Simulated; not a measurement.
# KCl, response to strain

Consider KCl in the rock salt structure (space group Fm-3m, No. 225; a = 6.381 Å).

Strains are applied to the cell and any free atomic positions relax.

The values are results of DFT with PBE, PAW potentials and a 420 eV plane-wave cutoff, no SOC, not measurements.

Notes on the quantities. energy relative to the base: free energy F.

```csv
change,energy relative to the base,width of the top valence band,volume per atom,electron mass,pressure
base,0 meV/atom,0.45 eV,32.48 Å³,0.45 mₑ (at Γ),0.00 GPa
isotropic strain −3.00 %,+15 meV/atom,0.50 eV,29.65 Å³,0.44 mₑ (at Γ),1.85 GPa
isotropic strain −2.50 %,+10 meV/atom,0.49 eV,30.11 Å³,0.44 mₑ (at Γ),1.48 GPa
isotropic strain −1.50 %,+3.5 meV/atom,0.47 eV,31.04 Å³,0.45 mₑ (at Γ),0.82 GPa
isotropic strain −1.00 %,+1.6 meV/atom,0.47 eV,31.52 Å³,0.45 mₑ (at Γ),0.53 GPa
isotropic strain −0.50 %,+0.4 meV/atom,0.46 eV,32.00 Å³,0.45 mₑ (at Γ),0.25 GPa
isotropic strain +0.50 %,+0.4 meV/atom,0.44 eV,32.97 Å³,0.46 mₑ (at Γ),-0.23 GPa
isotropic strain +1.50 %,___,___,33.97 Å³,0.46 mₑ (at Γ),___
isotropic strain +2.50 %,+8.4 meV/atom,0.39 eV,34.98 Å³,0.47 mₑ (at Γ),-1.01 GPa
isotropic strain +3.00 %,+12 meV/atom,0.38 eV,35.50 Å³,0.47 mₑ (at Γ),-1.16 GPa
```

**Question.** What belongs in the blanks?

**Answer.** 
- isotropic strain +1.50 %, energy relative to the base: +3.1 meV/atom
- isotropic strain +1.50 %, width of the top valence band: 0.41 eV
- isotropic strain +1.50 %, pressure: -0.65 GPa

The levels and masses belong to the bands next to the band gap. Masses are band curvatures over ±0.01 Å⁻¹ around the edge. No phonon test of stability was made.
